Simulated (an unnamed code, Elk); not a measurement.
An unnamed-code input for a self-consistent single point of Co (P-1, 2 atoms in the cell) (DFT, PBE, plane waves, default PAW files):

Unnamed-code input:
```yaml
# Co
crystal:
  lattice:
    - [1.255000, -2.173724, 0.000000]
    - [1.255000, 2.173724, 0.000000]
    - [0.000000, 0.000000, 4.070000]
  atoms:
    - { symbol: Co, position_ang: [1.221508, 0.666283, 0.989832], spin: 2.0 }
    - { symbol: Co, position_ang: [1.288492, -0.666283, 3.080168], spin: 2.0 }
kpoints:
  mp_grid: { grid: [13, 13, 7] }
hamiltonian:
  xc: pbe
  pseudopotentials: { kind: paw }
magnetization:
  spin_polarized: true
scf:
  occupations: { method: fermi_dirac, width: 0.136 }
output:
  forces: true
  eigenvalues: true
  stress: true
```

**Question.** Give the Elk input for the same structure, mesh, smearing and functional.

**Answer.** This is the input that was run; spellings and numerical settings could be chosen otherwise.

```
tasks
  0

xctype
  20

spinpol
  .true.

reducebf
  0.8

rmtscf
  0.92

nempty
  8

swidth
  0.00499791

maxscl
  100

avec
    2.3716064154   -4.1077428071    0.0000000000
    2.3716064154    4.1077428071    0.0000000000
    0.0000000000    0.0000000000    7.6911853272

atoms
  1
  'Co.in'
  2
  0.3333980000  0.6399150000  0.2432020000    0.0 0.0 -2.0
  0.6666020000  0.3600850000  0.7567980000    0.0 0.0 -2.0

ngridk
  13 13 7
```

Basis settings and potentials, where a program has them, do not carry over. This input uses DFT, PBE, all-electron FP-LAPW, Elk's shipped species files, default APW+lo basis.

The starting cell has typed, rounded lattice constants, without a prior relaxation at this level. For this run, on top of that: atoms moved at random.
